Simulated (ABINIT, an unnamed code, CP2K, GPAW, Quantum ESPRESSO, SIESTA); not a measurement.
One structure in several programs: Ti3O4 (Cmmm, 7 atoms in the cell)

Self-consistent single point.

```
CELL_PARAMETERS angstrom
      2.98273    -4.15871     0.00000
      2.98273     4.15871     0.00000
      0.00000     0.00000     3.07867
ATOMIC_POSITIONS crystal
  Ti 0.00000 0.00000 0.50000
  Ti 0.50000 0.00000 0.00000
  Ti 0.00000 0.50000 0.00000
  O  0.76500 0.76500 0.00000
  O  0.23500 0.23500 0.00000
  O  0.25713 0.74287 0.50000
  O  0.74287 0.25713 0.50000
```

All programs got the same cell, k-point mesh and kind of occupations (in the unnamed code's words: kpoints.mp_grid.grid = 5 5 8; scf.occupations.method = fermi_dirac; scf.occupations.width = 0.1 eV); potentials, basis and cutoffs are each program's usual ones.

```tsv
code	model	pressure (GPa)	largest force (eV/Å)	k-points	cutoff
GPAW	PBEsol, GPAW PAW datasets PBEsol (made by gpaw-setup)	–	0.529	45	900 eV
ABINIT	PBEsol, PAW (JTH v2.0 PBE PAW, files made for PBE)	-17.34	0.571	45	30 Ha
Quantum ESPRESSO	PBEsol, GBRV 1.5 ultrasoft (PBESOL) pseudopotentials	-17.19	0.574	45	50 Ry
CP2K	PBEsol, GPW, DZVP-MOLOPT-SR-GTH basis, GTH-PBE potentials (GTH_POTENTIALS)	-16.69	0.506	101	grid 600 Ry
unnamed code	PBEsol, PAW files made with PBE	-17.71	0.583	45	420 eV
SIESTA	GGA PBEsol, numerical atomic orbitals DZP, PseudoDojo PBEsol standard norm-conserving potentials (rewritten from UPF to PSML)	-16.21	0.515	103	grid 350 Ry
```

Size of the force on each atom (eV/Å): Sizes of forces hide their directions.

```csv
code,Ti1,Ti2,Ti3,O4,O5,O6,O7
GPAW,0.000,0.000,0.000,0.529,0.529,0.412,0.412
ABINIT,0.000,0.000,0.000,0.571,0.571,0.441,0.441
Quantum ESPRESSO,0.000,0.000,0.000,0.574,0.574,0.441,0.441
CP2K,0.000,0.000,0.000,0.506,0.506,0.468,0.468
unnamed code,0.000,0.000,0.000,0.583,0.583,0.446,0.446
SIESTA,0.000,0.000,0.000,0.515,0.515,0.413,0.413
```

A dash marks a value that a program does not give, or that is left out as unsure.

The spread over the programs that give each value: pressure within 1.50 GPa; largest force within 0.077 eV/Å.

The starting cell comes from a database of computed structures (which also holds hypothetical and non-ambient phases and stackings), without a prior relaxation at this level. Its lattice was rescaled by a random factor within 2.5 % of one. On the unnamed code's run: Spin polarisation is off, so a magnetic state, if there is one, cannot be reached. In the base run, with a pressure of about -17 GPa the cell is away from its equilibrium volume at this level.

**Question.** Why do the programs differ, and what cannot be compared?

**Answer.** Differences of this kind can come from the potentials, where these differ, and from what each basis and cutoff leave unconverged. The zero of total energies and Fermi levels follows the potentials and each program's conventions, so they are not compared here. CP2K and SIESTA use small atom-centred bases, whose incompleteness enters pressures, forces and empty levels differently from a plane-wave cutoff. The unnamed code's pressure is given at a fixed set of plane waves, as the other plane-wave codes print theirs; with its correction for the finite basis it is -17.26 GPa (the shift of 0.45 GPa shows how far the cutoff is from converged). The pressure of GPAW is left out: its cutoff lies under the one at which its stress was checked. The programs reduce the same mesh by symmetry to different extents, which changes the work and not the result. In the pressure, SIESTA (by 1.12) lies more than 1 GPa from the median of the plane-wave programs.

Left out of this page: FLEUR (not drawn, or without a comparable value).

The unnamed code is a program for electronic structure.

Keys are those of the unnamed code.
